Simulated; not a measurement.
ZrC: strain along the normal

ZrC (rock salt, Fm-3m, 13.051 Å³/atom and stress up to 0.01 GPa in the relaxed cell) under an equal strain ε in the (001) plane with the normal axis free, as in a coherent film. PBE in a plane-wave DFT program (PAW, default set), 420 eV, 21×21×21 Γ-centred mesh, Fermi-Dirac smearing 0.10 eV; ions are relaxed, or left where forces stay under 0.02 eV/Å, within the symmetry of each cell.

Here s stands for strain and y for normal strain.

| strain (%) | normal strain (%) |
|---|---|
| -3.00 | ? |
| -1.50 | 0.70 |
| -1.00 | 0.46 |
| -0.50 | 0.23 |
| 0.00 | 0.00 |
| 0.50 | -0.22 |
| 1.00 | -0.44 |
| 1.50 | -0.66 |

Taking a straight line for y over the 7 complete rows: Means: s 0, y 0.010. About the means, the sum of products is -3.1650 and the sum of squares of s is 7.0000; the slope is their ratio. Least squares gives y = 0.010 - 0.4521·s. Residuals (row less fit): 0.012, -0.002, -0.006, -0.010, -0.004, 0.002, 0.008; standard error 0.009 (degrees of freedom: 5). The slope, about -0.45, is the elastic response of the normal axis, −2C12/C11 for this plane.

**Question.** What does the fit predict for y at s = -3.00, and how far is the calculated value from it?

**Answer.** y = 0.010 - 0.4521 × (-3.0) = 1.366%. The calculation gives 1.42%, 0.054% above the prediction (2.6 % of the range of y in the table). The row lies outside the fitted rows, so this is an extrapolation. From the scatter of the fitted rows alone, a prediction at this place has a standard error of 0.013%, so the miss is 4.2 times that.

A polynomial of degree 2 through the 12 other runs of the series gives 1.43 there, so most of the miss is curvature that the fit leaves out. In a metal these values are sensitive to mesh and smearing; energies are taken to zero smearing, stresses follow the free energy. The runs aren't spin-polarised. Rows are the converged runs of the series near zero and its far end; series whose fitted rows scatter by over a few per cent of the range, as at a crossing or softening among them, aren't shown in this form, nor equations of state whose B0' disagrees with the runs' pressures. Most that stay on the fit to the last digits aren't either.
